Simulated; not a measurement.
A short convergence ladder for a hypothetical crystal of hydrogen (P4/mmm, 1 atom in the cell): evenly spaced chains of H atoms along c, not H2 molecules

```
CELL_PARAMETERS angstrom
      2.65759     0.00000     0.00000
      0.00000     2.65759     0.00000
      0.00000     0.00000     0.98343
ATOMIC_POSITIONS crystal
  H  0.00000 0.00000 0.50000
```

Base method: LDA (PW92), default PAW files made with PBE (plane waves).

Base settings: basis.ecutwfc = 420 eV; kpoints.mp_grid.grid = 9 9 24; hamiltonian.xc = lda; hamiltonian.pseudopotentials = {kind: paw} (the program's default PAW files); scf.occupations.method = fermi_dirac; scf.occupations.width = 0.01 eV.

The count of work is k-points × plane waves × bands × iterations; it is no time. 

**The size of a vacancy's supercell**

On H2 (P4/mmm, 2 atoms in the cell), and larger cells.

Steps: 2 x 1 x 1 supercell, one H atom taken out, nothing relaxed; 2 x 2 x 1 supercell, one H atom taken out, nothing relaxed; then 2 x 2 x 2, 3 x 2 x 2, 3 x 3 x 2, 3 x 3 x 3 and 4 x 4 x 4, with the mesh thinned in proportion. All runs are without spin polarisation.

Only quantities that move along the ladder and can be compared are tabulated.

| atoms | unrelaxed vacancy energy (eV) | count of work / last |
|---|---|---|
| 2 | 0.022 | 0.027 |
| 4 | 0.045 | 0.025 |
| 8 | 1.344 | 0.054 |
| 12 | 1.332 | 0.12 |
| 18 | 1.332 | 0.14 |
| 27 | -0.089 | 0.22 |
| 64 | 0.917 | 1.0 |

Smallest size that holds the unrelaxed vacancy energy within 0.1 eV: not settled: the last two steps still differ by 1.0 eV, over half the tolerance, so the ladder does not show it. The length along the chains matters most. In cells one atom long, taking out one atom removes a whole chain, which is no isolated vacancy. In cells two, three and four atoms long, the broken chain is left as single atoms, pairs and groups of three. The near-equal values at 8 to 18 atoms, all two atoms long, are therefore no sign of convergence.

On the base run: the starting cell comes from a database of computed structures (which also holds hypothetical and non-ambient phases and stackings), without a prior relaxation at this level. Its lattice was rescaled by up to half a per cent.

Keys are those of the program.
